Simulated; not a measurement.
Start of a relaxation of (GaAs)7/(ZnS)7 wurtzite (11-20) superlattice on GaAs (GaAs and ZnS held in this type, which need not be the stable form):

```yaml
crystal:
  lattice:
    - [7.01270, 0.00000, 0.00000]
    - [0.00000, 6.67414, 0.00000]
    - [0.00000, 0.00000, 27.14575]
  atoms:
    - { symbol: Ga, position: [0.00000, 0.00000, 0.00000] }
    - { symbol: As, position: [0.00000, 0.37600, 0.00000] }
    - { symbol: Ga, position: [0.66667, 0.50000, 0.00000] }
    - { symbol: As, position: [0.66667, 0.87600, 0.00000] }
    - { symbol: Ga, position: [0.50000, 0.00000, 0.07460] }
    - { symbol: As, position: [0.50000, 0.37600, 0.07460] }
    - { symbol: Ga, position: [0.16667, 0.50000, 0.07460] }
    - { symbol: As, position: [0.16667, 0.87600, 0.07460] }
    - { symbol: Ga, position: [0.00000, 0.00000, 0.14921] }
    - { symbol: As, position: [0.00000, 0.37600, 0.14921] }
    - { symbol: Ga, position: [0.66667, 0.50000, 0.14921] }
    - { symbol: As, position: [0.66667, 0.87600, 0.14921] }
    - { symbol: Ga, position: [0.50000, 0.00000, 0.22381] }
    - { symbol: As, position: [0.50000, 0.37600, 0.22381] }
    - { symbol: Ga, position: [0.16667, 0.50000, 0.22381] }
    - { symbol: As, position: [0.16667, 0.87600, 0.22381] }
    - { symbol: Ga, position: [0.00000, 0.00000, 0.29841] }
    - { symbol: As, position: [0.00000, 0.37600, 0.29841] }
    - { symbol: Ga, position: [0.66667, 0.50000, 0.29841] }
    - { symbol: As, position: [0.66667, 0.87600, 0.29841] }
    - { symbol: Ga, position: [0.50000, 0.00000, 0.37301] }
    - { symbol: As, position: [0.50000, 0.37600, 0.37301] }
    - { symbol: Ga, position: [0.16667, 0.50000, 0.37301] }
    - { symbol: As, position: [0.16667, 0.87600, 0.37301] }
    - { symbol: Ga, position: [0.00000, 0.00000, 0.44762] }
    - { symbol: As, position: [0.00000, 0.37600, 0.44762] }
    - { symbol: Ga, position: [0.66667, 0.50000, 0.44762] }
    - { symbol: As, position: [0.66667, 0.87600, 0.44762] }
    - { symbol: Zn, position: [0.50000, 0.00000, 0.51904] }
    - { symbol: S, position: [0.50000, 0.37600, 0.51904] }
    - { symbol: Zn, position: [0.16667, 0.50000, 0.51904] }
    - { symbol: S, position: [0.16667, 0.87600, 0.51904] }
    - { symbol: Zn, position: [0.00000, 0.00000, 0.58730] }
    - { symbol: S, position: [0.00000, 0.37600, 0.58730] }
    - { symbol: Zn, position: [0.66667, 0.50000, 0.58730] }
    - { symbol: S, position: [0.66667, 0.87600, 0.58730] }
    - { symbol: Zn, position: [0.50000, 0.00000, 0.65555] }
    - { symbol: S, position: [0.50000, 0.37600, 0.65555] }
    - { symbol: Zn, position: [0.16667, 0.50000, 0.65555] }
    - { symbol: S, position: [0.16667, 0.87600, 0.65555] }
    - { symbol: Zn, position: [0.00000, 0.00000, 0.72381] }
    - { symbol: S, position: [0.00000, 0.37600, 0.72381] }
    - { symbol: Zn, position: [0.66667, 0.50000, 0.72381] }
    - { symbol: S, position: [0.66667, 0.87600, 0.72381] }
    - { symbol: Zn, position: [0.50000, 0.00000, 0.79206] }
    - { symbol: S, position: [0.50000, 0.37600, 0.79206] }
    - { symbol: Zn, position: [0.16667, 0.50000, 0.79206] }
    - { symbol: S, position: [0.16667, 0.87600, 0.79206] }
    - { symbol: Zn, position: [0.00000, 0.00000, 0.86032] }
    - { symbol: S, position: [0.00000, 0.37600, 0.86032] }
    - { symbol: Zn, position: [0.66667, 0.50000, 0.86032] }
    - { symbol: S, position: [0.66667, 0.87600, 0.86032] }
    - { symbol: Zn, position: [0.50000, 0.00000, 0.92857] }
    - { symbol: S, position: [0.50000, 0.37600, 0.92857] }
    - { symbol: Zn, position: [0.16667, 0.50000, 0.92857] }
    - { symbol: S, position: [0.16667, 0.87600, 0.92857] }
```

Calculation: PBE (plane waves to 420 eV, PAW). No spin–orbit coupling. Its k-point mesh 5×5×1, Fermi–Dirac width 0.01 eV.

Held fixed: cell quantities a, b, angles; free forces relaxed under 0.02 eV/Å.

Q: What does it relax into, and how much energy is released?

A: The energy falls by 0.262 eV, and the end has space group Pmc2_1, which the start had and the run cannot lower.

```yaml
crystal:
  lattice:
    - [7.01270, 0.00000, 0.00000]
    - [0.00000, 6.67414, 0.00000]
    - [0.00000, 0.00000, 27.20314]
  atoms:
    - { symbol: Ga, position: [0.00050, 0.99416, 0.00172] }
    - { symbol: As, position: [0.99900, 0.36788, 0.99973] }
    - { symbol: Ga, position: [0.66616, 0.49416, 0.00172] }
    - { symbol: As, position: [0.66766, 0.86788, 0.99973] }
    - { symbol: Ga, position: [0.50656, 0.98790, 0.07497] }
    - { symbol: As, position: [0.49478, 0.36266, 0.07469] }
    - { symbol: Ga, position: [0.16010, 0.48790, 0.07497] }
    - { symbol: As, position: [0.17188, 0.86266, 0.07469] }
    - { symbol: Ga, position: [0.00251, 0.98949, 0.14905] }
    - { symbol: As, position: [0.99755, 0.36356, 0.14973] }
    - { symbol: Ga, position: [0.66416, 0.48949, 0.14905] }
    - { symbol: As, position: [0.66911, 0.86356, 0.14973] }
    - { symbol: Ga, position: [0.50172, 0.99004, 0.22381] }
    - { symbol: As, position: [0.49816, 0.36403, 0.22381] }
    - { symbol: Ga, position: [0.16495, 0.49004, 0.22381] }
    - { symbol: As, position: [0.16851, 0.86403, 0.22381] }
    - { symbol: Ga, position: [0.00251, 0.98949, 0.29857] }
    - { symbol: As, position: [0.99755, 0.36356, 0.29788] }
    - { symbol: Ga, position: [0.66416, 0.48949, 0.29857] }
    - { symbol: As, position: [0.66911, 0.86356, 0.29788] }
    - { symbol: Ga, position: [0.50656, 0.98790, 0.37265] }
    - { symbol: As, position: [0.49478, 0.36266, 0.37293] }
    - { symbol: Ga, position: [0.16010, 0.48790, 0.37265] }
    - { symbol: As, position: [0.17188, 0.86266, 0.37293] }
    - { symbol: Ga, position: [0.00050, 0.99416, 0.44590] }
    - { symbol: As, position: [0.99900, 0.36788, 0.44788] }
    - { symbol: Ga, position: [0.66616, 0.49416, 0.44590] }
    - { symbol: As, position: [0.66766, 0.86788, 0.44788] }
    - { symbol: Zn, position: [0.49714, 0.01140, 0.51828] }
    - { symbol: S, position: [0.49699, 0.38156, 0.51849] }
    - { symbol: Zn, position: [0.16953, 0.51140, 0.51828] }
    - { symbol: S, position: [0.16968, 0.88156, 0.51849] }
    - { symbol: Zn, position: [0.99484, 0.01530, 0.58712] }
    - { symbol: S, position: [0.99438, 0.38353, 0.58754] }
    - { symbol: Zn, position: [0.67183, 0.51530, 0.58712] }
    - { symbol: S, position: [0.67228, 0.88353, 0.58754] }
    - { symbol: Zn, position: [0.49878, 0.01421, 0.65566] }
    - { symbol: S, position: [0.49295, 0.38425, 0.65511] }
    - { symbol: Zn, position: [0.16789, 0.51421, 0.65566] }
    - { symbol: S, position: [0.17372, 0.88425, 0.65511] }
    - { symbol: Zn, position: [0.99953, 0.01403, 0.72381] }
    - { symbol: S, position: [0.99237, 0.38410, 0.72381] }
    - { symbol: Zn, position: [0.66714, 0.51403, 0.72381] }
    - { symbol: S, position: [0.67430, 0.88410, 0.72381] }
    - { symbol: Zn, position: [0.49878, 0.01421, 0.79196] }
    - { symbol: S, position: [0.49295, 0.38425, 0.79251] }
    - { symbol: Zn, position: [0.16789, 0.51421, 0.79196] }
    - { symbol: S, position: [0.17372, 0.88425, 0.79251] }
    - { symbol: Zn, position: [0.99484, 0.01530, 0.86050] }
    - { symbol: S, position: [0.99438, 0.38353, 0.86007] }
    - { symbol: Zn, position: [0.67183, 0.51530, 0.86050] }
    - { symbol: S, position: [0.67228, 0.88353, 0.86007] }
    - { symbol: Zn, position: [0.49714, 0.01140, 0.92934] }
    - { symbol: S, position: [0.49699, 0.38156, 0.92913] }
    - { symbol: Zn, position: [0.16953, 0.51140, 0.92934] }
    - { symbol: S, position: [0.16968, 0.88156, 0.92913] }
```
